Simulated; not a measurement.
## Relaxation of the atoms of a (101) slab of ZrSe2 (cut from a parent of space group no. 164; 6 atoms in the cell) at several settings

```yaml
crystal:
  lattice:
    - [3.81115, 0.00000, 0.00000]
    - [1.90558, 7.20087, 0.00000]
    - [0.00000, 0.00000, 14.62730]
  atoms:
    - { symbol: Zr, position: [0.60761, 0.96086, 0.45491] }
    - { symbol: Zr, position: [0.24510, 0.73734, 0.65589] }
    - { symbol: Se, position: [0.20556, 0.84457, 0.34412] }
    - { symbol: Se, position: [0.45266, 0.29246, 0.37589] }
    - { symbol: Se, position: [0.78433, 0.62015, 0.54418] }
    - { symbol: Se, position: [0.07814, 0.06544, 0.57134] }
```

Base: PBE, PAW files. Its settings: kpoints.mp_grid.grid = 5 3 1; hamiltonian.xc = pbe; hamiltonian.pseudopotentials = {kind: paw} (the program's default PAW files); scf.occupations.method = gaussian; scf.occupations.width = 0.136 eV.

Each line gives the change from the base single point and the result:

- atoms moved at random; relax: default → atoms; relax.f_tol: default → 0.03 eV/Å: pressure averaged over the cell with its vacuum 0.06 GPa; largest force (vector length) 0.015 eV/Å; relaxation steps 19; free energy against the base single point -668.9 meV/atom.
- atoms moved at random; relax: default → atoms; relax.f_tol: default → 0.005 eV/Å: pressure averaged over the cell with its vacuum 0.05 GPa; largest force (vector length) 0.003 eV/Å; relaxation steps 19; free energy against the base single point -668.9 meV/atom.
- atoms moved at random; relax: default → atoms; relax.f_tol: default → 0.1 eV/Å: pressure averaged over the cell with its vacuum 0.05 GPa; largest force (vector length) 0.038 eV/Å; relaxation steps 17; free energy against the base single point -668.9 meV/atom.

The starting cell comes from a database of computed structures (which also holds hypothetical and non-ambient phases and stackings), without a prior relaxation at this level. The slab is cut from that crystal, and its faces are unrelaxed in the base run and at the start of each relaxation. Its atoms were displaced at random. Spin polarisation is off, though cut faces can carry moments; the slab shows no gap in the base run, but one of about 0.68 eV on this k-mesh once relaxed. The two faces of this cut differ, and no dipole correction was used. In the base run, forces exceed 1 eV/Å.

Keys are those of the program.
